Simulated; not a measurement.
Base system: MgSe in the rock salt structure (space group Fm-3m, No. 225; a = 5.450 Å). Axes: x, y, z lie along the cube axes.

Level of theory: PBEsol, spin-orbit coupling left out.

For the base:

The pressure is 0.0 kbar. The valley order is X along ⟨100⟩ 1.78 eV; Γ 2.50 eV. The electron mass is 0.49 mₑ along k, 0.23 mₑ across (at X). The smallest direct gap is 2.50 eV.

The change: the cell is stretched by 2.50 % along z with no lateral relaxation, atoms relaxed at fixed cell.

Problem. Estimate the effect on the pressure, valley order, electron mass and smallest direct gap.

Solution. The pressure (mean of the normal stresses, compression positive) goes from zero to -14.4 kbar; the valley order (the lowest conduction-band minima on the path, energy above the VBM, named in the base's zone) changes from X along ⟨100⟩ 1.78 eV; Γ 2.50 eV to X along [100] 1.63 eV; X along [001] 1.74 eV; Γ 2.27 eV; the electron mass changes from 0.49 mₑ along k, 0.23 mₑ across (at X) to 0.47 mₑ along k, 0.24 mₑ across (at X); the smallest direct gap decreases by 0.236 eV (2.50 eV → 2.27 eV).

The cells carry an imposed strain or load. Effective masses come from finite differences of ±0.01 Å⁻¹. Along k means along the line from Γ to the band edge. No phonon test of stability was made.
